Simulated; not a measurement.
LaAlO₃ under load (space group P4/mmm: the five-atom cubic perovskite, strained, without the octahedral tilts that the crystal has at room temperature), PBEsol with spin-orbit coupling, rigid bands. Condition of this run: uniaxial stress zz = 1 GPa (compression positive) (the target of the relaxation). Band gap 3.40 eV, N_c = 1.16e19 cm⁻³ and N_v = 3.51e20 cm⁻³ at 300 K, conductivity masses along z (a = (3.78, 0.00, 0.00) Å; b = (0.00, 3.78, 0.00) Å; c = (0.00, 0.00, 3.76) Å) of 0.646 mₑ (electrons) and 1.14 mₑ (holes). Take k_BT = 0.02585 eV.

### Question
What thermal injection velocity √(2k_BT/πm) limits a ballistic channel along the direction named?

### Answer
6.69e6 cm/s for electrons and 5.04e6 cm/s for holes, a ratio of √(m_h/m_e) = 1.33, for dilute carriers.

### Question
A film of it is 3 nm thick, with its normal along the direction named. Estimate the confinement energies in an infinite well.

### Answer
ħ²π²/(2m t²) = 0.376 eV·nm²/(m/mₑ × t²) gives 64.7 meV for electrons and 36.7 meV for holes, so the gap would widen to about 3.50 eV. Finite barriers and nonparabolic bands lower this, and with several valleys or bands the heaviest mass along the normal sets the lowest level, not this average.

### Question
Find the intrinsic carrier density and the intrinsic Fermi level.

### Answer
n_i = √(N_c N_v) exp(−E_g/2k_BT) = 6.38e19 × exp(−65.76) = 1.8e-9 cm⁻³. The level lies (k_BT/2) ln(N_v/N_c) = 44 meV from mid-gap (positive towards the conduction band). Each 0.1 eV added to the gap lowers n_i by a factor of 6.9.

Rigid bands with the computed gap, which PBEsol makes too small, so the real intrinsic density is far lower; masses take one relaxation time for all states.
